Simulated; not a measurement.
Given:

```yaml
crystal:
  lattice:
    - [4.40764, 0.00000, 0.00000]
    - [-2.20382, 3.81712, 0.00000]
    - [0.00000, 0.00000, 5.46862]
  atoms:
    - { symbol: Mg, position: [0.33333, 0.66667, 0.93800] }
    - { symbol: Mg, position: [0.66667, 0.33333, 0.43800] }
    - { symbol: Te, position: [0.33333, 0.66667, 0.43800] }
    - { symbol: Te, position: [0.66667, 0.33333, 0.93800] }
```

No spin polarisation.

Method: PBEsol, no spin-orbit coupling. Γ-centred 8×8×5 mesh, Fermi–Dirac width 0.05 eV.

Q: What is the computed band gap?

A: 0.72 eV.

Q: Predict the valence-band top at Γ (three highest levels, from the VBM).

A: 0.00, -1.37, -1.37 eV.

Q: Estimate the electron mass.

A: 0.55 mₑ along c, 0.22 mₑ across (at Γ).

Q: Predict the gap character.

A: Direct at Γ.

At 22.5 GPa the axis ratio lies over 15 % from the base's: the cell has left the wurtzite form for a flattened one (space group P6_3/mmc, No. 194) with five neighbours per atom. Spin-orbit coupling, missing from the scalar runs, can matter with Te. Load acts through the strain it causes; cell and atoms are relaxed under it. Effective masses come from finite differences of ±0.01 Å⁻¹. Whether these cells are dynamically stable was not tested. Tetrahedral semiconductors of this kind turn to denser phases somewhere between about 1 and 50 GPa; those were not computed, so compressed cells here can lie past the real transition. Along this pressure series the structure jumps between pressure 9 GPa and pressure 15 GPa; cells beyond that are another form of it. The cell was made from MgTe in the wurtzite structure (space group P6_3mc, No. 186) by this change: pressure 22.5 GPa.
